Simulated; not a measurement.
Consider Mg2Ge in the anti-fluorite structure (space group Fm-3m, No. 225; a = 6.421 Å).

Levels (PAW, earlier PAW set): PBE (420 eV, scalar-relativistic without spin-orbit coupling); HSE06 (420 eV, without spin-orbit coupling); PBE+SOC (420 eV, noncollinear with spin-orbit coupling); HSE06+SOC (420 eV, with spin-orbit coupling).

At the geometry relaxed with PBE, these levels gave the following band gaps, in shuffled order: (a) 0.53 eV, (b) 0.17 eV, (c) 0.46 eV, (d) 0.10 eV.

Q: Match each gap to its level.

A: (a) HSE06; (b) PBE; (c) HSE06+SOC; (d) PBE+SOC.

Single points use the geometry relaxed with PBE. The hybrid gap comes from the SCF mesh plus the semilocal run's edge points and a few special points and is an upper bound. The spin-orbit shifts are approximate. Whether these cells are dynamically stable was not tested. A zero or small gap of Mg2Ge can be the functional's error rather than a property of the material.
